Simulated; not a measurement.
What uniaxial stress, 5 GPa compression along z does to TiTe2

Base system: TiTe$_{2}$ in the CdI2 type structure (space group P-3m1, No. 164; a = 3.619 Å, c = 6.226 Å; layered, stacked along the Cartesian z axis; relaxed with 0.1 eV smearing). Axes: x lies along a and z along c of the hexagonal cell.

Modification: uniaxial stress, 5 GPa compression along z; all other stress components relax to zero.

Level of theory: plane-wave PAW DFT at the PBEsol-D3(BJ) level (unnamed code 420 eV), no SOC, earlier PAW set. Γ-centred 18×18×10 mesh, Fermi–Dirac width 0.1 eV.

```tsv
quantity	base	changed	shift
space group	P-3m1 (No. 164)	P-3m1 (No. 164)	–
shortest interatomic distance	2.712 Å	2.699 Å	-0.0137 Å
energy relative to the base (free energy F)	0 meV/atom	+18 meV/atom	+18 meV/atom
band gap	zero	zero	–
strain response (xx, yy, zz)	–	(+1.52, +1.52, −5.08) %	–
```

Final structure:

```yaml
crystal:
  lattice:
    - [3.67383, 0.00000, 0.00000]
    - [-1.83692, 3.18163, 0.00000]
    - [0.00000, 0.00000, 5.90949]
  atoms:
    - { symbol: Ti, position: [0.00000, 0.00000, 0.00000] }
    - { symbol: Te, position: [0.33333, 0.66667, 0.28234] }
    - { symbol: Te, position: [0.66667, 0.33333, 0.71766] }
```

At this level the unloaded cell is already clearly smaller than the measured one, along both a and c, so the strain response is that of an over-compressed crystal. Stability under load was not tested beyond the relaxation. The final runs are not spin-polarised.
